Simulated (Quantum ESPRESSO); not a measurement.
**Equation of state of diamond-structure C (space group 227): energy against volume (Quantum ESPRESSO, PBE)**

```
C
1.0
    0.00000     1.75179     1.75179
    1.75179     0.00000     1.75179
    1.75179     1.75179     0.00000
C
2
Direct
  0.50000   0.50000   0.50000
  0.75000   0.75000   0.75000
```

Level of theory: PBE, GBRV 1.5 ultrasoft (PBE) pseudopotentials (plane waves; Quantum ESPRESSO). Settings: ecutwfc = 52 Ry; ecutrho = 260 Ry; occupations = smearing; smearing = fd; degauss = 0.000734986 Ry; potentials = {C: c_pbe_v1.2.uspp.F.UPF}; K_POINTS = automatic 16 16 16 0 0 0; conv_thr = 1e-10 Ry. The cell above is the first row's. The rows scale it uniformly. In all rows fractional positions and the k mesh are held. E is the free energy at the stated smearing, counted from the lowest row.

```
V (Å^3/atom)  E (meV/atom)
------------  ------------
5.376                    ?
5.493                10.13
5.610                 1.59
5.726                 0.00
5.843                 4.73
5.960                15.20
6.077                30.87
6.194                51.28
6.311                75.98
```

Fit E of the 8 rows that show it with the third-order Birch-Murnaghan form, a cubic in V^(-2/3). With u = V^(-2/3) - 0.307, the rows have u = 0.014213, 0.009732, 0.005439, 0.001254, -0.002793, -0.006710, -0.010504, -0.014180. Least squares gives E = 7.350 - 2312.73·u + 177352·u² - 60890·u³. Residuals (row less fit): -0.001, 0.006, -0.008, 0.001, 0.006, -0.002, -0.001, 0.001; standard error 0.006 (degrees of freedom: 4). Its minimum lies at u = 0.006542, so V0 = (0.313542)^(-3/2) = 5.696. There d²E/du² = 352300 and d³E/du³ = -365300, so B0 = (4/9) × 5.696^(-7/3) × 352300 × 0.160218 = 433 GPa (the last factor turns the table's units into GPa), and B0' = 4 + (2/3) × 0.313542 × (-365300)/352300 = 3.8. The program's pressures in the fitted runs (not shown) pass through zero at V = 5.70, 0.01 % from this V0.

Problem. What does the fit predict for E at V = 5.376, and how far is the calculated value from it?

Solution. u = 0.018857, so E = 7.350 - 2312.73 × 0.018857 + 177352 × 0.018857² - 60890 × 0.018857³ = 26.395 meV/atom. The calculation gives 26.32 meV/atom, 0.075 meV/atom below the prediction (0.1 % of the range of E in the table). The row lies outside the fitted rows, so this is an extrapolation. From the scatter of the fitted rows alone, a prediction at this place has a standard error of 0.018 meV/atom, so the miss is 4.2 times that.

Carrying the step between the two nearest rows on in a straight line would have given 18.67, off by 7.65; series whose last step already gives the withheld value aren't shown. The scan was laid around a cell of about the measured size, scaled by a guess for this functional. The runs keep the symmetry of the cell, so they don't test it for distortions. Cutoffs and mesh are single choices, not tested for convergence of this quantity. Series with a scatter that would blur these digits, or in which a gap closes, are not shown. Nor are scans whose minimum lies at an end fitted in this form.

Terms beyond the fitted order, numerical noise in single rows and the rounding of the volumes to 0.001 Å^3, which matters where the curve is steep, can all add to a miss of this size; the table doesn't tell their shares.
